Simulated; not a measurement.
TiO2 under load (space group P4_2/mnm), the program with PBEsol with spin-orbit coupling, rigid bands. Condition of this run: hydrostatic pressure 2 GPa (the target of the relaxation). Band gap 1.88 eV, N_c = 1.05e20 cm⁻³ and N_v = 9.58e19 cm⁻³ at 300 K, conductivity masses along y (a = (4.57, 0.00, 0.00) Å; b = (0.00, 4.57, 0.00) Å; c = (0.00, 0.00, 2.93) Å) of 1.10 mₑ (electrons) and 1.94 mₑ (holes). Take k_BT = 0.02585 eV.

Question: What built-in voltage has an abrupt junction with N_A = 1e16 and N_D = 1e17 cm⁻³, all dopants ionised?

Answer: V_bi = E_g/e − (k_BT/e) ln(N_c N_v/(N_A N_D)) = 1.88 − 0.02585 × 16.12 = 1.46 V, for the computed gap.

Question: A film of it is 3 nm thick, with its normal along the direction named. Estimate the confinement energies in an infinite well.

Answer: ħ²π²/(2m t²) = 0.376 eV·nm²/(m/mₑ × t²) gives 38.0 meV for electrons and 21.5 meV for holes, so the gap would widen to about 1.94 eV. Finite barriers and nonparabolic bands lower this, and with several valleys or bands the heaviest mass along the normal sets the lowest level, not this average.

Question: Find the intrinsic carrier density and the intrinsic Fermi level.

Answer: n_i = √(N_c N_v) exp(−E_g/2k_BT) = 1.00e20 × exp(−36.36) = 1.6e4 cm⁻³. The level lies (k_BT/2) ln(N_v/N_c) = -1 meV from mid-gap (positive towards the conduction band). Each 0.1 eV added to the gap lowers n_i by a factor of 6.9.

Rigid bands with the computed gap; masses take one relaxation time for all states.
